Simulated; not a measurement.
**Effect of uniaxial strain ε_zz = −2.00 % on MgO**

The parent structure is MgO in the rock salt structure (space group Fm-3m, No. 225; a = 4.2537 Å). Axes: x, y, z lie along the cube axes.

It is then changed as follows: uniaxial strain ε_zz = −2.00 %, all other strain components held at zero, atoms relaxed at fixed cell.

The values are results of Kohn–Sham DFT with the PBE functional, run with PAW and 420 eV plane waves, scalar-relativistic without spin-orbit coupling, not measurements. Settings: 13×13×13 k-points, 0.05 eV Fermi–Dirac smearing.

| quantity | base | changed | shift |
|---|---|---|---|
| volume per atom | 9.62 Å³ | 9.43 Å³ | -0.19 Å³ |
| space group | Fm-3m (No. 225) | I4/mmm (No. 139) | – |
| shortest interatomic distance | 2.127 Å | 2.084 Å | -0.043 Å |
| energy relative to the base (free energy F) | 0 meV/atom | +3.5 meV/atom | +3.5 meV/atom |
| band gap | 4.46 eV | 4.64 eV | +0.174 eV |
| gap character | direct at Γ | direct at Γ | – |
| valence-band top at Γ (three highest levels, from the VBM) | 0.00, 0.00, 0.00 eV | 0.00, 0.00, -0.05 eV | – |
| stress (xx, yy, zz, yz, xz, xy; compression positive) | – | (1.88, 1.88, 6.07, 0.00, 0.00, 0.00) GPa | – |

Cost of the whole job for the changed cell (relaxation, final SCF and bands): roughly 7 core-seconds.

No phonon test of stability was made. Labels are those of the standard path for the cell's own space group.
